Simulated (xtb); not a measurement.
xtb 6.7.1, GFN2-xTB: Hf(OH)(OSiH3)2(Cp) ([OH][Hf+]([O][SiH3])[O][SiH3].c1cc[cH-]c1), 23 atoms. The geometry is a generated start, not checked to be a minimum at this level.

```json
{
 "run_flags": "--grad",
 "method": "GFN2-xTB",
 "--acc": "1 (default)",
 "--etemp (K)": "300 (default)",
 "basis_functions": "74",
 "valence_electrons": "62"
}
```

```xyz
23

Hf    -0.0884     0.1726     0.1713
O      0.7994     1.8144     0.0756
H      1.0663     2.0476    -0.8190
O     -1.2921     0.3446    -1.2925
Si    -0.9843     0.6063    -2.8383
H      0.0387     1.6717    -3.0121
H     -2.2451     1.0574    -3.4354
H     -0.5137    -0.6273    -3.4935
O      1.2305    -1.0184    -0.5047
Si     2.5663    -0.6301    -1.2972
H      3.4150     0.2608    -0.4729
H      2.2669     0.0421    -2.5805
H      3.2736    -1.8889    -1.5417
C     -0.4101     0.5984     2.5455
C      0.1651    -0.6910     2.4405
C     -0.7685    -1.5360     1.7892
C     -1.9194    -0.7672     1.4888
C     -1.6961     0.5547     1.9503
H     -0.0050     1.4274     3.1106
H      1.0807    -1.0152     2.9178
H     -0.6816    -2.6107     1.6894
H     -2.8594    -1.1543     1.1151
H     -2.4385     1.3411     1.9940
```

Charge 0 and multiplicity 1 are set for this test and not shown to be the ground state.

One run each on 1 thread. Values of broydamp tried: 0.02, 0.05, 0.1, 0.2, 0.4 (default), 0.6, 0.8, 1.

**Question.** Which value of broydamp needs the fewest SCC iterations, and what happens away from it?

**Answer.** Fewest SCC iterations, within one of each other: 0.1 with 19, 0.2 with 18, 0.4 (default) with 19. The count rises to 37 at 1. All converge to one solution.

```tsv
broydamp	SCC iterations	end
0.02	31	same solution
0.05	23	same solution
0.1	19	same solution
0.2	18	same solution
0.4 (default)	19	same solution
0.6	24	same solution
0.8	32	same solution
1	37	same solution
```
